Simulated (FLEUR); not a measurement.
A self-consistent single point of Sc (P1, 4 atoms in the cell) with FLEUR.

Level of theory: PBE, all-electron FLAPW (FLEUR), scalar-relativistic valence in FLEUR.

The change in words: atoms moved at random. Reference geometry:
```
CELL_PARAMETERS angstrom
      3.22198     0.00000     0.00000
     -1.61099     2.79031     0.00000
      0.00000     0.00000    10.36672
ATOMIC_POSITIONS crystal
  Sc 0.00000 0.00000 0.00000
  Sc 0.00000 0.00000 0.50000
  Sc 0.33333 0.66667 0.25000
  Sc 0.66667 0.33333 0.75000
```

Reference input (self-consistent single point, DFT, PBE, all-electron FLAPW (FLEUR), scalar-relativistic valence): Kmax = 3.8 1/bohr; GmaxXC = 11.4 1/bohr; xcFunctional = pbe; jspins = 1; l_soc = F; mode = hist; fermiSmearingEnergy = 0.00367493 Htr; mesh (inpgen div1-3) = 8 8 3; inpgen gamma flag = true; Gmax = 11.4 1/bohr; numbands = 0; maxIterBroyd = 25. This run's input differs from it in these lines:

```diff
@@ -10,6 +10,6 @@
 4
-21 0.0000000000 0.0000000000 -0.0000000000
-21 0.0000000000 0.0000000000 0.5000000000
-21 0.3333333333 0.6666666667 0.2500000000
-21 0.6666666667 0.3333333333 0.7500000000
+21 0.0009520000 0.0126600000 0.0019470000
+21 0.0177580000 0.0216610000 0.4996860000
+21 0.3297170000 0.6585500000 0.2489410000
+21 0.6515730000 0.3071290000 0.7494260000
 
@@ -68,4 +68,3 @@
       <atomGroup species="Scandium (Sc)">
-         <relPos label="                   1">.0000000000 .0000000000 .0000000000</relPos>
-         <relPos label="                   2">.0000000000 .0000000000 1.000/2.000</relPos>
+         <relPos label="                   1">.0009520000 .0126600000 .0019470000</relPos>
          <force calculate="T" relaxXYZ="TTT"/>
@@ -73,4 +72,11 @@
       <atomGroup species="Scandium (Sc)">
-         <relPos label="                   3">1.000/3.000 -1.000/3.000 1.000/4.000</relPos>
-         <relPos label="                   4">-1.000/3.000 1.000/3.000 -1.000/4.000</relPos>
+         <relPos label="                   2">.0177580000 .0216610000 .4996860000</relPos>
+         <force calculate="T" relaxXYZ="TTT"/>
+      </atomGroup>
+      <atomGroup species="Scandium (Sc)">
+         <relPos label="                   3">.3297170000 -.3414500000 .2489410000</relPos>
+         <force calculate="T" relaxXYZ="TTT"/>
+      </atomGroup>
+      <atomGroup species="Scandium (Sc)">
+         <relPos label="                   4">-.3484270000 .3071290000 -.2505740000</relPos>
          <force calculate="T" relaxXYZ="TTT"/>
```

Output (repeated stretches shortened):

```
 Iteration:     1   Distance:       2.80037578 me/bohr^3
 Iteration:     2   Distance:       2.55890406 me/bohr^3
 Iteration:     3   Distance:       2.34079228 me/bohr^3
 Iteration:     4   Distance:       1.05922175 me/bohr^3
 Iteration:     5   Distance:       0.70842028 me/bohr^3
   [... 10 lines left out ...]
 Iteration:    16   Distance:       0.00012270 me/bohr^3
 Iteration:    17   Distance:       0.00003433 me/bohr^3
 Iteration:    18   Distance:       0.00002349 me/bohr^3
 Iteration:    19   Distance:       0.00000417 me/bohr^3
 Reset of history
 Run finished successfully
 Stop message:
   Structural relaxation: new displacements generated

[file out, last iteration]
             iter=     20
[...]
          total density-effective poten   -4.8689052580E+03
          total charge density-energy d   -1.5638482569E+02
 Updated energy parameters for spin:           1
[...]
 fermi energy and band-weighting factors:
    0.340020    0.342079

[...]
FERMIE:
          first approx. to ef    (T=0)  :   0.240700 htr   (energy of the highest occ. eigenvalue)
          number of occ. states  (T=0)  :       2157
          first approx. to seigv (T=0)  : -29.100590 htr
          sum of weights of occ. states :  22.005208
          sum of semicore charge        :   0.000000 e
FERHIS:  Fermi-Energy by histogram:
          bandgap                     :   0.000016 htr
   [... lines left out ...]
          charge neutrality (T=0)     :   0.010417    (zero if the highest occ. eigenvalue is "entirely" occupied)
     EF_NEWTON:  Adjust Fermi-Energy by Newton-Method.
 Direct bandgap for spin            1 :    2.3143594063932682E-003  Htr
 ---->    free energy=                     -3056.9157961195 htr
   [... lines left out ...]
 TOTAL FORCE FOR ATOM TYPE=  2  X=  0.042   Y=  0.114   Z=  9.789
                       FX_TOT=-0.000584 FY_TOT=-0.002642 FZ_TOT=-0.000519
 TOTAL FORCE FOR ATOM TYPE=  3  X=  3.047   Y= -1.800   Z=  4.877
                       FX_TOT= 0.000000 FY_TOT= 0.001875 FZ_TOT= 0.001661
 TOTAL FORCE FOR ATOM TYPE=  4  X= -3.056   Y=  1.619   Z= -4.909
                       FX_TOT= 0.000258 FY_TOT= 0.002846 FZ_TOT= 0.001178
```

The run converged in 19 iterations. FLEUR gives forces in its relaxation mode, with a further iteration, so its stop message speaks of a relaxation. Against the reference run the free energy rises by 3.8 meV/atom.

The starting cell was generated: these elements placed on a structure prototype, without a prior relaxation; it need not be a known phase or ordering of this composition. Its lattice was rescaled by a random factor within 2.5 % of one. For this run, on top of that: atoms moved at random. Values depend on the basis (sphere radii, cutoffs, local orbitals), which need not be converged. The log's line on a gap gives a spacing of levels on this mesh, which the program prints for metals too.

Cost on one core of a shared machine: roughly 20 min.
